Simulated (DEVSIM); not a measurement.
Device: Ni/Ta2O5/p-Si capacitor, at 400 K.

| layer (left to right) | material | thickness (nm) | Na (cm⁻³) |
|---|---|---|---|
| 1 | Ta2O5 | 12.0 | - |
| 2 | Si | 790 | 5.3e17 |

Metal gate on the left, work function 5.1 eV. Fixed charge at the semiconductor interface -7.3e11 cm⁻² (in units of +e); no interface traps.

Constants are typed, rounded textbook-type inputs, not results; the design itself was drawn at random and stands for no fabricated device. Values at 300 K; Nc and Nv go as T^1.5, mobilities as T to minus their exponent, the gap by Varshni's rule with the affinity fixed.

| parameter | Ta2O5 | Si |
|---|---|---|
| gap (eV) | 4.4 | 1.124 |
| affinity (eV) | 3.3 | 4.05 |
| permittivity | 24 | 11.7 |
| Nc (cm⁻³) | - | 2.86e19 |
| Nv (cm⁻³) | - | 3.1e19 |
| Varshni α (eV/K) | - | 0.000473 |
| Varshni β (K) | - | 636 |

Simulated with DEVSIM: 1D Poisson equation in equilibrium, Boltzmann statistics, complete ionisation; no quantum confinement or tunnelling. Metal contacts follow the ideal Schottky-Mott rule: no Fermi-level pinning, no interface dipoles.

The substrate doping was swept, all else fixed.

```
substrate doping (cm^-3)  threshold voltage (band bending 2φF) (V)  flat-band voltage (V)  minimum of the low-frequency capacitance (μF/cm²)
------------------------  ----------------------------------------  ---------------------  -------------------------------------------------
2.6e16                                                        0.90                   0.28                                             0.0705
5.3e16                                                        0.94                   0.25                                             0.0942
1.1e17                                                           ?                   0.23                                                  ?
2.6e17                                                        1.08                   0.20                                              0.180
5.3e17                                                        1.17                   0.17                                              0.236
1.1e18                                                        1.30                   0.15                                              0.313
```

**Question.** Fill in the missing entries.

**Answer.** 
- 1.1e17, threshold voltage (band bending 2φF) (V): 1.00
- 1.1e17, minimum of the low-frequency capacitance (μF/cm²): 0.127
